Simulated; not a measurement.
LiC (Immm, No. 71; cell taken from a computed entry) was calculated with PBE-D4 (plane waves, PAW).

Settings: plane-wave cutoff 500 eV, scalar-relativistic PAW data made under PBE.

Computed at the level's own relaxed cell.

Question: What does this level give for the equilibrium volume per atom?

Answer: 
equilibrium volume per atom: 11.42 Å³/atom

Note: the relaxation could not lower the start's symmetry, so the cell can be a saddle point above a distorted one.

The computed numbers hold no vibrational or temperature effects.

Computing time: very roughly 100 core-seconds.
